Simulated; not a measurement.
## Mg-slab (2×2) on MoTe2 (√3×√3), started at antiparallel, shifted by (2/3,1/3) (MoTe2 trigonal-prismatic (1H); layers strained to one cell); the local minimum reached from a spacing of 2.9 Å, and another start can end elsewhere

The numbers are results of PBE+D3(BJ) (plane waves to 420 eV, PAW), not measurements. Scalar-relativistic, without spin–orbit coupling; the runs are not spin-polarised; with elements this heavy it can move edges by tenths of an eV. Its k-point mesh 6×6×1, Fermi–Dirac width 0.05 eV. A dipole correction is on.

The gap between facing atomic planes is 2.93 Å. The step of the vacuum level across the stack (top less bottom) is -0.24 eV and the in-plane strain of Mg-slab against the same thin slab relaxed alone comes out as -1.7 %. The interaction energy of the frozen layers comes out as -42.9 meV/Å², the interaction energy without the D3 term at this geometry is -6.6 meV/Å² and the work functions of the lower and upper faces is 4.07 and 3.83 eV. The electron and hole barriers of MoTe2, by shifting the isolated sheet's edges rigidly with the potential inside it comes out as 0.41 and 0.79 eV and the work function of the free Mg-slab face is 3.67 eV. The electron barrier by the Schottky–Mott rule, from the layers frozen as in the stack comes out as 0.07 eV.

```yaml
crystal:
  lattice:
    - [6.06843, 0.00000, 0.00000]
    - [-3.03422, 5.25542, 0.00000]
    - [0.00000, 0.00000, 32.20000]
  atoms:
    - { symbol: Te, position: [0.33325, 0.99995, 0.27510] }
    - { symbol: Te, position: [0.66670, 0.66675, 0.27510] }
    - { symbol: Te, position: [0.00005, 0.33330, 0.27510] }
    - { symbol: Mo, position: [0.33315, 0.33333, 0.33143] }
    - { symbol: Mo, position: [0.66667, 0.99982, 0.33143] }
    - { symbol: Mo, position: [0.00018, 0.66685, 0.33143] }
    - { symbol: Te, position: [0.33343, 0.00021, 0.38833] }
    - { symbol: Te, position: [0.66678, 0.66657, 0.38833] }
    - { symbol: Te, position: [0.99979, 0.33322, 0.38833] }
    - { symbol: Mg, position: [0.16907, 0.83571, 0.47937] }
    - { symbol: Mg, position: [0.16429, 0.33336, 0.47937] }
    - { symbol: Mg, position: [0.66664, 0.83093, 0.47937] }
    - { symbol: Mg, position: [0.66667, 0.33333, 0.47945] }
    - { symbol: Mg, position: [0.00000, 0.00000, 0.56189] }
    - { symbol: Mg, position: [0.99996, 0.49977, 0.56208] }
    - { symbol: Mg, position: [0.49981, 0.00004, 0.56208] }
    - { symbol: Mg, position: [0.50023, 0.50019, 0.56208] }
    - { symbol: Mg, position: [0.16667, 0.83333, 0.64461] }
    - { symbol: Mg, position: [0.16667, 0.33333, 0.64461] }
    - { symbol: Mg, position: [0.66667, 0.83333, 0.64461] }
    - { symbol: Mg, position: [0.66667, 0.33333, 0.64461] }
    - { symbol: Mg, position: [0.00000, 0.00000, 0.72818] }
    - { symbol: Mg, position: [0.00000, 0.50000, 0.72813] }
    - { symbol: Mg, position: [0.50000, 0.00000, 0.72813] }
    - { symbol: Mg, position: [0.50000, 0.50000, 0.72813] }
```
